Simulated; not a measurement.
The reference is SnSe2 in the CdI2 type structure (space group P-3m1, No. 164; a = 3.826 Å, c = 6.231 Å; layered, stacked along the Cartesian z axis). Axes: x lies along a and z along c of the hexagonal cell.

Computed with DFT with r2SCAN+rVV10, PAW potentials and a 500 eV plane-wave cutoff, without spin-orbit coupling.

Before the change:

- Pressure = 0.00 GPa
- Smallest direct gap = 1.49 eV

It is then changed as follows: biaxial strain +2.44 %, plane normal [001], relaxed out of plane (Cartesian); in-plane vectors clamped, the third vector and the atoms free.

Q: What does the calculation give for the ratio −ε⊥/ε∥ after the change?

A: The ratio −ε⊥/ε∥ comes out as 1.01.

Q: Estimate the effect on the pressure.

A: The pressure (mean of the normal stresses, compression positive) goes from zero to -1.88 GPa.

Q: What does the calculation give for the smallest direct gap after the change?

A: The smallest direct gap drops by 0.63 eV, from 1.49 eV to 0.86 eV.

No phonon test of stability was made.
